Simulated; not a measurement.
rhombohedral Bi (0 0 1) on germanium (1 1 1) (film strained to the substrate, started from cuts of the bulks and a machine-learned relaxation; slabs Ge32 and Bi18, which can lie off the formulas)

A periodic stack without vacuum, rhombohedral Bi (0 0 1) on germanium (1 1 1) (film strained to the substrate, started from cuts of the bulks and a machine-learned relaxation; slabs Ge32 and Bi18, which can lie off the formulas): substrate slab Ge32, film Bi18, surface cells [[2, -2], [0, 2]] and [[1, 2], [-2, -1]], film strained by +2.6 and +2.6 %, outermost planes Ge/Ge and Bi/Bi as cut, which need not be the usual terminations and can put a slab off its formula.

The start was prepared with a machine-learned potential, and the result is one local minimum, with the in-plane cell held and forces under 0.04 eV/Å; the film can end far from its bulk form.

The numbers are results of PBE (plane waves to 420 eV, PAW), not measurements. No spin–orbit coupling; the runs are not spin-polarised. Its k-point mesh 4×4×1, Fermi–Dirac width 0.05 eV.

The interface area is 57.5 Å² and the period is 25.21 Å. The heights between the nearest atoms of the two slabs at the two interfaces is 2.65 and 2.23 Å and the Bi–Ge contacts across the interfaces within 1.22 times the sum of covalent radii is 8, mean 2.89 Å.

```
Bi9Ge16
1.0
    8.14455     0.00149     0.14659
   -4.07076     7.05208    -0.22873
    4.85793    -1.71943    25.34977
Ge Bi
32 18
Direct
  0.94515   0.89835   0.07068
  0.96370   0.42004   0.06854
  0.45522   0.90924   0.07069
  0.45264   0.40024   0.07547
  0.32138   0.56470   0.03735
  0.29440   0.05479   0.03700
  0.79453   0.55548   0.03133
  0.80770   0.07492   0.04052
  0.55914   0.28142   0.20356
  0.54781   0.77808   0.20441
  0.04863   0.28064   0.20387
  0.05273   0.78610   0.20386
  0.89609   0.93616   0.17035
  0.90990   0.44559   0.16897
  0.40242   0.93709   0.17031
  0.39807   0.43091   0.17367
  0.15171   0.65756   0.33688
  0.15723   0.15670   0.33508
  0.65096   0.65804   0.33635
  0.65670   0.16042   0.33669
  0.50731   0.31463   0.30276
  0.50153   0.81543   0.30369
  0.00441   0.31380   0.30312
  0.00155   0.81289   0.30311
  0.75785   0.03442   0.46810
  0.75135   0.53368   0.46998
  0.25489   0.03373   0.46866
  0.25068   0.53178   0.46997
  0.10100   0.68857   0.43650
  0.10628   0.19112   0.43427
  0.60282   0.68929   0.43584
  0.60410   0.18799   0.43567
  0.51061   0.09960   0.85523
  0.21558   0.45367   0.88553
  0.86174   0.81290   0.87723
  0.26027   0.15412   0.78534
  0.97099   0.47524   0.80278
  0.62764   0.78916   0.78179
  0.32839   0.08356   0.57518
  0.12148   0.46322   0.57852
  0.71492   0.68762   0.57707
  0.18976   0.84054   0.93517
  0.81868   0.15409   0.93703
  0.55359   0.48085   0.94307
  0.29476   0.77710   0.73192
  0.90733   0.13450   0.71596
  0.65874   0.39002   0.72181
  0.71748   0.08339   0.57882
  0.37221   0.43197   0.65647
  0.02378   0.76997   0.64577
```
